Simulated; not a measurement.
```yaml
crystal:
  lattice:
    - [4.70745, 0.00000, 0.00000]
    - [0.00000, 4.70745, 0.00000]
    - [0.00000, 0.00000, 39.09883]
  atoms:
    - { symbol: Ba, position: [0.00000, 0.00000, 0.00185] }
    - { symbol: Se, position: [0.50000, 0.50000, 0.99973] }
    - { symbol: Ba, position: [0.50000, 0.50000, 0.08403] }
    - { symbol: Se, position: [0.00000, 0.00000, 0.08615] }
    - { symbol: Na, position: [0.00000, 0.00000, 0.16522] }
    - { symbol: I, position: [0.50000, 0.50000, 0.17316] }
    - { symbol: Na, position: [0.50000, 0.50000, 0.25522] }
    - { symbol: I, position: [0.00000, 0.00000, 0.25268] }
    - { symbol: Na, position: [0.00000, 0.00000, 0.33569] }
    - { symbol: I, position: [0.50000, 0.50000, 0.33669] }
    - { symbol: Na, position: [0.50000, 0.50000, 0.41922] }
    - { symbol: I, position: [0.00000, 0.00000, 0.41884] }
    - { symbol: Na, position: [0.00000, 0.00000, 0.50150] }
    - { symbol: I, position: [0.50000, 0.50000, 0.50169] }
    - { symbol: Na, position: [0.50000, 0.50000, 0.58438] }
    - { symbol: I, position: [0.00000, 0.00000, 0.58419] }
    - { symbol: Na, position: [0.00000, 0.00000, 0.66667] }
    - { symbol: I, position: [0.50000, 0.50000, 0.66705] }
    - { symbol: Na, position: [0.50000, 0.50000, 0.75020] }
    - { symbol: I, position: [0.00000, 0.00000, 0.74920] }
    - { symbol: Na, position: [0.00000, 0.00000, 0.83067] }
    - { symbol: I, position: [0.50000, 0.50000, 0.83321] }
    - { symbol: Na, position: [0.50000, 0.50000, 0.92066] }
    - { symbol: I, position: [0.00000, 0.00000, 0.91272] }
```

Computed with PBE (plane waves to 420 eV, PAW). Spin–orbit coupling is left out; PBE gaps are too small against experiment; with elements this heavy it can move edges by tenths of an eV. Its k-point mesh 5×5×1, Fermi–Dirac width 0.01 eV.

**Question.** This cell holds two materials in layers. Name them, and give its gap.

**Answer.** A (001) superlattice of 2 layers of BaSe and 10 of NaI (both in the rock salt type), in-plane lattice that of BaSe; the cell holds Ba2Se2Na10I10.
* **strain of bulk NaI held on this lattice, in plane and along the normal**: +1.95 %, then -1.04 %
* **PBE gap of the superlattice over the mesh and listed points off it**: 2.28 eV
